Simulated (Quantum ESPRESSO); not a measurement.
# Quantum ESPRESSO run on PbSO3 (P2_1/m, 10 atoms in the cell): self-consistent single point

Level of theory: PBEsol, GBRV 1.5 ultrasoft (PBESOL) pseudopotentials (plane waves; Quantum ESPRESSO).

Input:

```fortran
&control
   calculation = 'scf'
   prefix = 'scf'
   outdir = './tmp'
   pseudo_dir = './'
   tprnfor = .true.
   tstress = .true.
/
&system
   ibrav = 0
   nat = 10
   ntyp = 3
   ecutwfc = 40
   ecutrho = 200
   occupations = 'smearing'
   smearing = 'cold'
   degauss = 0.0099958
/
&electrons
   conv_thr = 1e-10
   mixing_beta = 0.4
/
ATOMIC_SPECIES
Pb   207.2000  pb_pbesol_v1.uspp.F.UPF
S     32.0600  s_pbesol_v1.4.uspp.F.UPF
O     15.9990  o_pbesol_v1.2.uspp.F.UPF
ATOMIC_POSITIONS crystal
Pb    0.6458000000    0.2500000000    0.2806000000
Pb    0.3542000000    0.7500000000    0.7194000000
S     0.0857000000    0.7500000000    0.1756000000
S     0.9143000000    0.2500000000    0.8244000000
O     0.7408000000    0.7500000000    0.1409000000
O     0.2592000000    0.2500000000    0.8591000000
O     0.1996000000    0.5270000000    0.3269000000
O     0.8004000000    0.0270000000    0.6731000000
O     0.8004000000    0.4730000000    0.6731000000
O     0.1996000000    0.9730000000    0.3269000000
K_POINTS automatic
4 3 3  0 0 0
CELL_PARAMETERS bohr
   8.5515247194     0.0000000000     0.0000000000
   0.0000000000    10.1232590702     0.0000000000
  -3.4001709880     0.0000000000    11.6730348033
```

Log, with long lists cut:

```
     Message from routine setup:
     using ibrav=0 with symmetry is DISCOURAGED, use correct ibrav instead
     G-vector sticks info
     --------------------
     sticks:   dense  smooth     PW     G-vecs:    dense   smooth      PW
     Sum        1379    1111    319                48293    34573    5247

     bravais-lattice index     =            0
     lattice parameter (alat)  =       8.5515  a.u.
     unit-cell volume          =    1010.5265 (a.u.)^3
     number of atoms/cell      =           10
     number of atomic types    =            3
     number of electrons       =        76.00
     number of Kohn-Sham states=           46
     kinetic-energy cutoff     =      40.0000  Ry
     charge density cutoff     =     200.0000  Ry
     scf convergence threshold =      1.0E-10
     mixing beta               =       0.4000
     number of iterations used =            8  plain     mixing
     Exchange-correlation= SLA  PW   PSX  PSC
                           (   1   4  10   8   0   0   0)

     crystal axes: (cart. coord. in units of alat)
               a(1) = (   1.000000   0.000000   0.000000 )
               a(2) = (   0.000000   1.183796   0.000000 )
               a(3) = (  -0.397610   0.000000   1.365024 )

     reciprocal axes: (cart. coord. in units 2 pi/alat)
               b(1) = (  1.000000 -0.000000  0.291284 )
               b(2) = (  0.000000  0.844740 -0.000000 )
               b(3) = (  0.000000  0.000000  0.732588 )

     ./pb_pbesol_v1.uspp.F.UPF
     Pseudo is Ultrasoft + core correction, Zval = 14.0
     Using radial grid of  899 points,  6 beta functions with:
     Q(r) pseudized with  6 coefficients,  rinner =    1.000   1.000   1.000
                                                       1.000   1.000

     ./s_pbesol_v1.4.uspp.F.UPF
     Pseudo is Ultrasoft + core correction, Zval =  6.0
     Using radial grid of  907 points,  6 beta functions with:
     Q(r) pseudized with  8 coefficients,  rinner =    1.300   1.300   1.300
                                                       1.300   1.300

     ./o_pbesol_v1.2.uspp.F.UPF
     Pseudo is Ultrasoft + core correction, Zval =  6.0
     Using radial grid of  737 points,  5 beta functions with:
     Q(r) pseudized with  8 coefficients,  rinner =    0.900   0.900   0.900
                                                       0.900   0.900

     atomic species   valence    mass     pseudopotential
     Pb               14.00   207.20000     Pb( 1.00)
     S                 6.00    32.06000     S ( 1.00)
     O                 6.00    15.99900     O ( 1.00)

      4 Sym. Ops., with inversion, found ( 2 have fractional translation)

   Cartesian axes

     site n.     atom                  positions (alat units)
         1        Pb     tau(   1) = (   0.5342307   0.2959490   0.3830257  )
         2        Pb     tau(   2) = (   0.0681594   0.8878469   0.9819981  )
         3        S      tau(   3) = (   0.0158797   0.8878469   0.2396982  )
         4        S      tau(   4) = (   0.5865104   0.2959490   1.1253256  )
         5        O      tau(   5) = (   0.6847768   0.8878469   0.1923319  )
         6        O      tau(   6) = (  -0.0823867   0.2959490   1.1726920  )
         7        O      tau(   7) = (   0.0696213   0.6238604   0.4462263  )
         8        O      tau(   8) = (   0.5327688   0.0319625   0.9187975  )
         9        O      tau(   9) = (   0.5327688   0.5599354   0.9187975  )
        10        O      tau(  10) = (   0.0696213   1.1518333   0.4462263  )

     number of k points=    14  Marzari-Vanderbilt smearing, width (Ry)=  0.0100
                       cart. coord. in units 2pi/alat
        k(    1) = (   0.0000000   0.0000000   0.0000000), wk =   0.0555556
        k(    2) = (   0.0000000   0.0000000   0.2441960), wk =   0.1111111
        k(    3) = (   0.0000000   0.2815801   0.0000000), wk =   0.1111111
   [... 11 lines left out ...]

     Dense  grid:    48293 G-vectors     FFT dimensions: (  40,  48,  60)

     Smooth grid:    34573 G-vectors     FFT dimensions: (  36,  48,  50)

     Initial potential from superposition of free atoms

     starting charge      75.9957, renormalised to      76.0000

     negative rho (up, down):  3.084E-02 0.000E+00

     Self-consistent Calculation

     iteration #  1     ecut=    40.00 Ry     beta= 0.40
     Davidson diagonalization with overlap
     ethr =  1.00E-02,  avg # of iterations =  3.0

     negative rho (up, down):  2.857E-02 0.000E+00

     total energy              =    -568.60117030 Ry
     estimated scf accuracy    <       2.34804190 Ry

     iteration #  2     ecut=    40.00 Ry     beta= 0.40
     Davidson diagonalization with overlap
     ethr =  3.09E-03,  avg # of iterations =  2.1

     negative rho (up, down):  2.838E-02 0.000E+00

     total energy              =    -569.24614684 Ry
     estimated scf accuracy    <       0.20541998 Ry

     iteration #  3     ecut=    40.00 Ry     beta= 0.40
     Davidson diagonalization with overlap
     ethr =  2.70E-04,  avg # of iterations =  2.0

     negative rho (up, down):  2.789E-02 0.000E+00

     total energy              =    -569.26467199 Ry
     estimated scf accuracy    <       0.03346558 Ry

   [... 10 blocks of this kind left out ...]

     iteration # 14     ecut=    40.00 Ry     beta= 0.40
     Davidson diagonalization with overlap
     ethr =  1.68E-12,  avg # of iterations = 10.6

     negative rho (up, down):  2.780E-02 0.000E+00

     total energy              =    -569.26861077 Ry
     estimated scf accuracy    <          2.3E-10 Ry

     iteration # 15     ecut=    40.00 Ry     beta= 0.40
     Davidson diagonalization with overlap
     ethr =  2.99E-13,  avg # of iterations =  3.2

     negative rho (up, down):  2.780E-02 0.000E+00

     End of self-consistent calculation

          k = 0.0000 0.0000 0.0000 (  4319 PWs)   bands (ev):

   -15.5630 -15.4025 -11.9772 -11.9693 -11.9548 -11.8037  -8.8836  -8.8824
    -8.8722  -8.8666  -8.8618  -8.8583  -8.8489  -8.8466  -8.8320  -8.8159
    -3.5143  -2.6576  -0.5297  -0.4007   0.2935   0.4306   0.4377   1.0577
     1.4303   1.7870   2.9867   3.2561   3.7292   4.0990   4.2921   4.6314
     4.6834   5.1697   5.4876   5.7751   6.1007   6.4999  11.0391  11.3471
    11.4070  11.7803  11.8479  12.2299  12.3282  13.3520

          k = 0.0000 0.0000 0.2442 (  4313 PWs)   bands (ev):

   -15.5246 -15.4354 -12.0149 -11.9562 -11.9347 -11.8268  -8.8805  -8.8747
    -8.8708  -8.8696  -8.8650  -8.8587  -8.8473  -8.8397  -8.8316  -8.8070
    -3.4184  -2.7700  -1.0910   0.1436   0.1942   0.5564   0.8238   0.8567
     1.4119   1.9750   2.9321   3.3474   3.6415   4.2132   4.3744   4.4291
     4.7383   4.9073   5.5049   5.7585   5.8920   6.3090  10.8540  11.2924
    11.5624  11.6024  11.9269  12.3248  12.5394  13.4893

   [... 12 blocks of this kind left out ...]

     the Fermi energy is     8.8920 ev

!    total energy              =    -569.26861077 Ry
     estimated scf accuracy    <          8.7E-11 Ry
     smearing contrib. (-TS)   =      -0.00000000 Ry
     internal energy E=F+TS    =    -569.26861077 Ry

     The total energy is F=E-TS. E is the sum of the following terms:
     one-electron contribution =    -142.61367095 Ry
     hartree contribution      =     120.79292304 Ry
     xc contribution           =    -186.41305207 Ry
     ewald contribution        =    -361.03481078 Ry

     convergence has been achieved in  15 iterations

     negative rho (up, down):  2.780E-02 0.000E+00

     Forces acting on atoms (cartesian axes, Ry/au):

     atom    1 type  1   force =    -0.00140171    0.00000000    0.00121501
     atom    2 type  1   force =     0.00140171    0.00000000   -0.00121501
     atom    3 type  2   force =     0.02709112    0.00000000   -0.01646096
     atom    4 type  2   force =    -0.02709112    0.00000000    0.01646096
     atom    5 type  3   force =    -0.04158707   -0.00000000   -0.01476459
     atom    6 type  3   force =     0.04158707    0.00000000    0.01476459
     atom    7 type  3   force =     0.00779495   -0.02699723    0.01430955
     atom    8 type  3   force =    -0.00779495   -0.02699723   -0.01430955
     atom    9 type  3   force =    -0.00779495    0.02699723   -0.01430955
     atom   10 type  3   force =     0.00779495    0.02699723    0.01430955

     Total force =     0.099444     Total SCF correction =     0.000027

     negative rho (up, down):  2.780E-02 0.000E+00
          total   stress  (Ry/bohr**3)                   (kbar)     P=        6.92
   0.00009998   0.00000000   0.00009413           14.71        0.00       13.85
   0.00000000   0.00008919   0.00000000            0.00       13.12        0.00
   0.00009413   0.00000000  -0.00004813           13.85        0.00       -7.08

   JOB DONE.
```

The run converged in 15 iterations.

The starting cell comes from a database of published, mostly measured structures (it also holds non-ambient and calculated ones), without a prior relaxation at this level. Its lattice was rescaled by a random factor within 2.5 % of one. Forces in this geometry exceed 1 eV/Å.

Cost on one core of a shared machine: roughly 2 min.
